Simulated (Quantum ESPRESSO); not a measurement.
## Convergence series on YGa2N3 (Cmc2_1, 12 atoms in the cell)

```xyz
12
Lattice="5.1801 -2.9672 0.0000 5.1801 2.9672 0.0000 0.0000 0.0000 5.2993" Properties=species:S:1:pos:R:3 pbc="T T T"
Y      5.1801     1.1173     5.1513
Y      5.1801    -1.1173     2.5016
Ga     1.7998     0.9860     5.2459
Ga     8.5604    -0.9860     2.5963
Ga     8.5604     0.9860     5.2459
Ga     1.7998    -0.9860     2.5963
N      1.9492     0.8430     1.9016
N      8.4110    -0.8430     4.5512
N      8.4110     0.8430     1.9016
N      1.9492    -0.8430     4.5512
N      5.1801     1.1603     2.2175
N      5.1801    -1.1603     4.8671
```

Computed with LDA (PW92), PseudoDojo standard norm-conserving (LDA) pseudopotentials (plane waves; Quantum ESPRESSO 7.5).

The starting cell comes from a database of computed structures (which also holds hypothetical and non-ambient phases and stackings), without a prior relaxation at this level. In the base run, with a pressure of about -10 GPa the cell is away from its equilibrium volume at this level.

Held fixed: ecutwfc = 85 Ry; occupations = smearing; smearing = gaussian; degauss = 0.00147 Ry; potentials = {Y: Y.upf, Ga: Ga.upf, N: N.upf}; conv_thr = 1e-09 Ry.

ΔF is the free energy per atom less that of the last row (automatic 4 4 4 0 0 0).

The series runs over K_POINTS = automatic 1 1 1 0 0 0; automatic 2 2 2 0 0 0; automatic 3 3 3 0 0 0; automatic 4 4 4 0 0 0.

**Question.** From which setting on does the largest force stay within 0.01 eV/Å of the last one?

**Answer.** From K_POINTS = automatic 3 3 3 0 0 0 on; the one before it is off by 0.033 eV/Å. Only the last setting checks this, so the series should go further.

**Question.** From which setting on does the gap on the mesh stay within 0.05 eV of the last one?

**Answer.** From K_POINTS = automatic 2 2 2 0 0 0 on.

```
K_POINTS               ΔF (meV/atom)  pressure (GPa)  largest force (eV/Å)  gap on the mesh (eV)  k-points  plane waves
---------------------  -------------  --------------  --------------------  --------------------  --------  -----------
automatic 1 1 1 0 0 0          176.4           -7.53                 1.821                 2.198         1        14529
automatic 2 2 2 0 0 0           11.7           -9.39                 0.087                 2.308         6        14618
automatic 3 3 3 0 0 0           0.73           -9.53                 0.052                 2.314         8        14568
automatic 4 4 4 0 0 0           0.00           -9.54                 0.054                 2.315        21        14618
```

The gap is read on the k-point mesh of the run and can differ from the gap over the whole zone at this level.
